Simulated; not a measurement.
Consider the surface energy of the Ag(111) slab, the mean of its two faces. Reaction: 8 Ag (fcc) → cell A.

Cell A: a slab of Ag (fcc, Fm-3m) cut along (111), 8 atoms, hexagonal cell of 2.93 Å (7.5 Å²), symmetry P-3m1 within 0.02 Å, 16.7 Å thick under 16 Å of vacuum, in-plane vectors held at the crystal's; planes from bottom to top: Ag × 8; all atoms within 0.5 Å of the crystal's sites, in a cell too small to show a reconstruction; spin state with PBE: run without spin, k-point mesh 18×18×1.
```
Ag
1.0
    2.93342     0.00000     0.00000
    1.46671     2.54042     0.00000
    0.00000     0.00000    32.76590
Ag
8
Direct
  0.66667   0.66667   0.24511
  0.00000   0.00000   0.31787
  0.33333   0.33333   0.39053
  0.66667   0.66667   0.46344
  0.00000   0.00000   0.53656
  0.33333   0.33333   0.60947
  0.66667   0.66667   0.68213
  0.00000   0.00000   0.75489
```

Reference: Ag (fcc, Fm-3m), 1 atom in the cell, the relaxed perfect crystal repeated, atoms not moved again, k-point mesh 18×18×19 on the run's own vectors.

Computed with an electronic-structure code (plane waves, PAW), its PAW set soft_1, cutoff 420 eV, 500 eV for r2SCAN. The structures are at rest with PBE, within the held lattices; other levels are single points on them. Neutral cells; Fermi-Dirac smearing of at most 0.10 eV in the solids, energies taken to zero width. The lattices are those relaxed with PBE, so at other levels the solids can be strained, which adds to the spread. A dispersion term (D3(BJ), or D4 for r2SCAN) was computed beside these levels and is taken off wherever the name lacks it. No zero-point or thermal terms. The structures are the rest points that the relaxations reached, not proven lowest. Values are for these cell sizes.

Task: Predict the value from r2SCAN.

Result: 0.91 J/m², for 8 Ag (fcc) → cell A.

Task: How does the value move with the functional?

Result: 
| Level | value (J/m²) | less r2SCAN |
|---|---|---|
| PBE+D3(BJ) | 1.30 | 0.39 |
| r2SCAN+D4 | 1.12 | 0.21 |

The levels shown span 0.39 J/m², from r2SCAN (0.91) to PBE+D3(BJ) (1.30).

The program is a code for electronic structure.
